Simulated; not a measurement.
Pressure series in HgTe

Consider HgTe in the zinc blende structure (space group F-43m, No. 216; a = 6.651 Å).

Cell and atoms are relaxed at each pressure.

The values are results of PBE (PAW, scalar-relativistic without spin-orbit coupling), not measurements.

Two rows of this table had their results exchanged by mistake.

| pressure | volume per atom (Å³) | shortest distance (Å) | band gap |
|---|---|---|---|
| pressure −2 GPa | 39.45 | 2.948 | zero |
| pressure −1 GPa | 37.97 | 2.911 | zero |
| pressure 0.9 GPa | 35.89 | 2.857 | zero |
| pressure 2.1 GPa | 34.86 | 2.829 | zero |
| pressure 4.5 GPa | 25.83 | 2.560 | zero |
| pressure 9 GPa | 31.03 | 2.721 | zero |
| pressure 15 GPa | 28.99 | 2.661 | zero |
| pressure 22.5 GPa | 27.18 | 2.604 | zero |
| pressure 30 GPa | 33.24 | 2.784 | zero |

### Question
Which two?

### Answer
The rows for pressure 4.5 GPa and pressure 30 GPa: the volume has to fall steadily with pressure, so 33.24 Å³ belongs to pressure 4.5 GPa and 25.83 Å³ to pressure 30 GPa.

With Hg and Te present, leaving out spin-orbit coupling can change the band edges. Load acts through the strain it causes; cell and atoms are relaxed under it. No phonon test of stability was made. Tetrahedral semiconductors of this kind turn to denser phases somewhere between about 1 and 50 GPa; those were not computed, so compressed cells here can lie past the real transition. The final runs are not spin-polarised. Zinc blende HgTe is a zero-gap semimetal in reality too, at ambient pressure; under strong compression, PBE's tendency to make gaps too small can keep the gap closed.
